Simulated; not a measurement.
zinc blende AlAs, (111) cell, strained to Ge (held in plane at the lattice of Ge): strain +0.60 and +0.60 % in plane, -0.28 % along the normal after relaxing.

```xyz
6
Lattice="4.0750 0.0000 0.0000 -2.0375 3.5290 0.0000 0.0000 0.0000 9.8941" Properties=species:S:1:pos:R:3 pbc="T T T"
Al     0.0000     0.0000    -0.0040
As     0.0000     0.0000     2.4775
Al     0.0000     2.3527     3.2940
As     0.0000     2.3527     5.7756
Al     2.0375     1.1763     6.5921
As     2.0375     1.1763     9.0736
```

Methods: PBE (plane waves to 420 eV, PAW); PBE with spin-orbit coupling (plane waves to 420 eV, PAW); HSE06 (plane waves to 420 eV, PAW); HSE06 with spin-orbit coupling (plane waves to 420 eV, PAW). Geometries and values that name no level are of the first. Values not marked SOC have no spin–orbit coupling; PBE gaps are too small against experiment. Its k-point mesh 9×9×3, Fermi–Dirac width 0.01 eV. HSE06 ran on meshes of its own (6×6×2); its edges and gaps are taken over the mesh and over extra points off it, mostly where PBE has its edges.

All levels ran on one geometry.

```
level       mesh  gap (eV)  valence edge over the mean potential (eV)  conduction edge (eV)
---------  -----  --------  -----------------------------------------  --------------------
PBE        9×9×3      1.47                                       1.04                  2.51
HSE06      6×6×2      2.10                                       0.60                  2.70
PBE+SOC    9×9×3      1.40                                       1.12                  2.51
HSE06+SOC  6×6×2      2.02                                       0.69                  2.70
```
